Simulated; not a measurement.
SrSnO3 (I4/mcm, No. 140, 10 atoms in the cell; start mp-12867; a measured phase of this formula has another space group): band gap by level of theory

No measured value is used here.

```
level (code)           value (eV)  cell (Å³/atom)
---------------------  ----------  --------------
LDA                 2.16           12.81
PBE                 1.59           13.71
PBE-D3(BJ)          1.79           13.43
PBE-D4              1.77           13.46
r²SCAN              2.55           13.25
r²SCAN-D4           2.63           13.17
r²SCAN+rVV10        2.64           13.13
HSE06               3.48           13.25
PBE0                4.20           13.25
```

Computed values are for a static lattice. Spin–orbit coupling is included only where a level's name says +SOC; with heavier elements it mostly lowers gaps and can invert bands.  LDA, PBE, PBE-D3(BJ), PBE-D4, r²SCAN, r²SCAN-D4, r²SCAN+rVV10, HSE06, PBE0: the gap is read on the k mesh or supercell of the run alone and can be too large. LDA, PBE, PBE-D3(BJ), PBE-D4, r²SCAN, r²SCAN-D4, r²SCAN+rVV10: the relaxation could not lower the start's symmetry, so the cell can be a saddle point above a distorted one. Values are at the level's own relaxed cell; HSE06 at the r²SCAN cell; PBE0 at the r²SCAN cell. K meshes differ between the levels. The program's density-functional and Hartree–Fock values are scalar-relativistic unless marked +SOC, with PAW data made under PBE.

A start named mp-… is a Materials Project structure, which need not be a measured phase.

The program is a code for electronic structure.
